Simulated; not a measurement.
Consider a 54-atom cell of (Ge,Sn) started in the diamond structure, site fractions Ge 0.426, Sn 0.574, short-range order +0.02 among the nearest mixed sites of the first mixed sublattice (0 is random, a negative value favours unlike neighbours), space group P1 at the end. Its start:

```yaml
crystal:
  lattice:
    - [0.00812, 9.41345, 9.41851]
    - [9.41523, 0.00501, 9.42161]
    - [9.41011, 9.41144, 0.01013]
  atoms:
    - { symbol: Sn, position: [0.00829, 0.00577, 0.01120] }
    - { symbol: Sn, position: [0.99058, 0.01941, 0.32235] }
    - { symbol: Sn, position: [0.98744, 0.00990, 0.65259] }
    - { symbol: Ge, position: [0.01579, 0.32864, 0.00715] }
    - { symbol: Sn, position: [0.00351, 0.33710, 0.32295] }
    - { symbol: Ge, position: [0.00465, 0.34469, 0.65227] }
    - { symbol: Ge, position: [0.99625, 0.64060, 0.01374] }
    - { symbol: Ge, position: [0.99947, 0.65299, 0.34236] }
    - { symbol: Ge, position: [0.00495, 0.65942, 0.66898] }
    - { symbol: Ge, position: [0.33274, 0.02467, 0.99502] }
    - { symbol: Ge, position: [0.32166, 0.01879, 0.30351] }
    - { symbol: Sn, position: [0.34075, 0.01995, 0.66464] }
    - { symbol: Ge, position: [0.31644, 0.32456, 0.00705] }
    - { symbol: Sn, position: [0.31526, 0.33091, 0.33828] }
    - { symbol: Sn, position: [0.33590, 0.32450, 0.67791] }
    - { symbol: Sn, position: [0.33064, 0.65639, 0.01183] }
    - { symbol: Sn, position: [0.33112, 0.67697, 0.33673] }
    - { symbol: Sn, position: [0.33344, 0.64621, 0.66242] }
    - { symbol: Sn, position: [0.65517, 0.99061, 0.00516] }
    - { symbol: Ge, position: [0.67248, 0.00934, 0.34199] }
    - { symbol: Ge, position: [0.65803, 0.01215, 0.66992] }
    - { symbol: Ge, position: [0.66943, 0.32901, 0.00481] }
    - { symbol: Sn, position: [0.68713, 0.31874, 0.34113] }
    - { symbol: Sn, position: [0.65825, 0.33032, 0.66166] }
    - { symbol: Sn, position: [0.67193, 0.66694, 0.00678] }
    - { symbol: Ge, position: [0.68168, 0.65712, 0.32043] }
    - { symbol: Sn, position: [0.67572, 0.66448, 0.66002] }
    - { symbol: Ge, position: [0.10335, 0.09657, 0.07538] }
    - { symbol: Ge, position: [0.09007, 0.09058, 0.40256] }
    - { symbol: Sn, position: [0.07499, 0.09327, 0.74572] }
    - { symbol: Ge, position: [0.08818, 0.41117, 0.08120] }
    - { symbol: Ge, position: [0.06696, 0.42043, 0.42043] }
    - { symbol: Sn, position: [0.07442, 0.41083, 0.76224] }
    - { symbol: Sn, position: [0.06586, 0.74207, 0.09135] }
    - { symbol: Sn, position: [0.06735, 0.75666, 0.41898] }
    - { symbol: Sn, position: [0.06987, 0.74763, 0.76618] }
    - { symbol: Ge, position: [0.40908, 0.09650, 0.07444] }
    - { symbol: Sn, position: [0.42594, 0.06616, 0.40000] }
    - { symbol: Ge, position: [0.42854, 0.07760, 0.76594] }
    - { symbol: Sn, position: [0.42180, 0.39415, 0.07514] }
    - { symbol: Sn, position: [0.42399, 0.41098, 0.41359] }
    - { symbol: Ge, position: [0.41110, 0.39861, 0.77719] }
    - { symbol: Sn, position: [0.40915, 0.77963, 0.07133] }
    - { symbol: Sn, position: [0.43496, 0.77390, 0.40069] }
    - { symbol: Sn, position: [0.40810, 0.75496, 0.74518] }
    - { symbol: Sn, position: [0.74334, 0.07854, 0.09197] }
    - { symbol: Ge, position: [0.74311, 0.07243, 0.43957] }
    - { symbol: Ge, position: [0.73701, 0.08094, 0.75349] }
    - { symbol: Sn, position: [0.76903, 0.40399, 0.07893] }
    - { symbol: Ge, position: [0.75669, 0.42495, 0.41348] }
    - { symbol: Sn, position: [0.75735, 0.39957, 0.75464] }
    - { symbol: Ge, position: [0.76404, 0.74179, 0.08851] }
    - { symbol: Sn, position: [0.75111, 0.76064, 0.39589] }
    - { symbol: Sn, position: [0.75594, 0.76529, 0.74308] }
```

The mixing enthalpy is taken against the end members in the diamond type, relaxed in the same cell and mesh.

Level of theory: PBE (plane waves to 420 eV, PAW). Spin–orbit coupling is left out. Its k-point mesh 2×2×2 shifted by 0.5, 0.5, 0.5, Fermi–Dirac width 0.01 eV.

```json
[
 {"end member": "Ge", "weight": "0.426", "volume per atom (Å³)": "23.89", "PBE gap (eV)": "0.00"},
 {"end member": "Sn", "weight": "0.574", "volume per atom (Å³)": "36.88", "PBE gap (eV)": "0.00"}
]
```

**Question.** Predict the alloy's volume, bond lengths, mixing enthalpy and gap.

**Answer.** 
- volume per atom = 31.05 Å³
- Ge–Sn bonds (within 1.22 times the sum of covalent radii) = 2.711 Å on average, from 2.651 to 2.789 (52)
- Sn–Sn bonds (within 1.22 times the sum of covalent radii) = 2.831 Å on average, from 2.774 to 2.914 (36)
- Ge–Ge bonds (within 1.22 times the sum of covalent radii) = 2.575 Å on average, from 2.530 to 2.625 (20)
- mixing enthalpy per site of the mixed sublattice = 52 meV
- departure of the mean lattice parameter from Vegard's line = +0.2 %
- PBE gap over the mesh and listed points off it = closed or nearly so
